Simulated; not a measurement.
BaZrO3: response to strain

The parent structure is BaZrO₃ in the cubic perovskite structure (space group Pm-3m, No. 221; a = 4.2272 Å). Axes: x, y, z lie along the cube axes.

Strains are applied to the cell and any free atomic positions relax.

Method: PBE (PAW, no spin-orbit coupling).

```
uniaxial strain ε_zz (%)  band gap (eV)
------------------------  -------------
0                                  3.18
0.6                                   ?
1.2                                3.12
1.8                                3.10
2.4                                3.07
3                                  3.04
```

Question: Fit E_g = E₀ + Dε (ε in %) to the rows shown and predict the withheld row.

Answer: Least squares on the printed values gives E₀ = 3.18 eV, D = -45.9 meV per % of strain (largest residual 0.00 eV); this predicts 3.15 eV, and the run gives 3.15 eV, in agreement.

No phonon test of stability was made.
